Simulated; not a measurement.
Consider AlSb in the zinc blende structure (space group F-43m, No. 216; a = 6.177 Å). Axes: x, y, z lie along the cube axes.

Perturbation: biaxial strain +0.66 %, plane normal [001], relaxed out of plane (Cartesian); in-plane vectors clamped, the third vector and the atoms free.

Levels (PAW): r2SCAN (500 eV, scalar-relativistic without spin-orbit coupling); HSE06+SOC (420 eV, spin-orbit coupling included).

The geometry is relaxed with r2SCAN.

| Item | Result |
|---|---|
| r2SCAN valence-band top at Γ | 0.00, -0.06, -0.06 eV |
| r2SCAN lowest conduction level above the VBM at special points | M 1.45 eV; X 1.52 eV; N 1.62 eV; Γ 1.93 eV |

**Question.** What does HSE06+SOC give at this geometry for the valence-band top at Γ and lowest conduction level above the VBM at special points?

**Answer.** The valence-band top at Γ (three highest Kramers pairs, from the VBM) becomes 0.00, -0.05, -0.74 eV (r2SCAN: 0.00, -0.06, -0.06 eV); the lowest conduction level above the VBM at special points changes from M 1.45 eV; X 1.52 eV; N 1.62 eV; Γ 1.93 eV to M 1.52 eV; X 1.58 eV; N 1.66 eV; Γ 1.92 eV.

Single points use the geometry relaxed with r2SCAN. The hybrid gap comes from the SCF mesh plus the semilocal run's edge points and a few special points and is an upper bound. The spin-orbit shifts are approximate. Spin-orbit coupling, missing from the scalar runs, can matter with Sb. The levels and masses belong to the bands next to the band gap. No phonon test of stability was made. k-point labels follow each cell's own Brillouin zone.
